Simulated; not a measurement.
For CsCl-type TlI (high-temperature phase), PBE-D4 (plane waves, PAW) gives:

```
Item                                    Result
------------------------------  --------------
equilibrium lattice constant a         4.254 Å
formation enthalpy              -0.671 eV/atom
```

Problem. What does HSE06 (plane waves, PAW) give for the same quantities?

Solution. 
- lattice constant a: 4.268 Å (rises by 0.3 %)
- formation enthalpy: -0.696 eV/atom (moves by -0.025 eV/atom)

Changes are worked out from the printed values.

Unless a cell is named, each level is at its own relaxed cell (PBE-D4 38.48, HSE06 38.86 Å³/atom). In the PBE-D4 cell an interatomic distance lies near a switch of the dispersion term, which can move the relaxed cell. Formation enthalpies are static-lattice values, relative to hcp Tl and solid iodine (Cmce).

Levels without +SOC leave out spin–orbit coupling, which shifts energies and cells of such heavy elements.

The program's density-functional and Hartree–Fock values are scalar-relativistic unless marked +SOC, with PAW data made under PBE.
